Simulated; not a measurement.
Given:

End structure of a slab of composition Si (20 atoms a cell, 17.1 Å from the lowest to the highest atom), built from the crystal Si of space group 227, at the in-plane lattice given:

```
CELL_PARAMETERS angstrom
      3.83959     0.00000     0.00000
      0.00000     5.43000     0.00000
      0.00000     0.00000    34.50000
ATOMIC_POSITIONS crystal
  Si 0.50000 0.50524 0.28558
  Si 0.50000 0.23654 0.23395
  Si 0.00000 0.01346 0.23395
  Si 0.00000 0.74476 0.28558
  Si 0.00000 0.00020 0.34131
  Si 0.00000 0.75092 0.39769
  Si 0.50000 0.24980 0.34131
  Si 0.50000 0.49908 0.39769
  Si 0.50000 0.49908 0.51048
  Si 0.50000 0.25092 0.45411
  Si 0.00000 0.99908 0.45411
  Si 0.00000 0.75092 0.51048
  Si 0.00000 0.99908 0.56689
  Si 0.00000 0.74980 0.62327
  Si 0.50000 0.25092 0.56689
  Si 0.50000 0.50020 0.62327
  Si 0.50000 0.51346 0.73063
  Si 0.50000 0.24476 0.67901
  Si 0.00000 0.00524 0.67901
  Si 0.00000 0.73654 0.73063
```

Model: 20-atom slab, 5x4x1 mesh, Fermi-Dirac 0.025 eV, dipole correction, all atoms relaxed; start symmetry kept, larger cells not searched; no spin (no spin-polarised run to compare, though such a face may carry moments), no spin-orbit, no U. The slab shows no gap on its mesh.

### Question
Estimate the work function of the top face that PBE run with an electronic-structure code returns for this input.

### Answer
4.73 eV
